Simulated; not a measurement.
We consider ZrAg (P4/nmm, No. 129), described by PBE-D3(BJ) (PAW).

Numerical settings: plane-wave cutoff 520 eV, 16×16×8 k mesh (along the axes of the cell as run), Fermi–Dirac smearing 0.05 eV, no spin polarisation, scalar-relativistic PAW data made under PBE.

Computed at the level's own relaxed cell.

Q: Predict the lattice parameter a and lattice parameter c.

A: 
* **lattice parameter a**: 3.448 Å
* **lattice parameter c**: 6.546 Å

Computed values are for the static lattice.
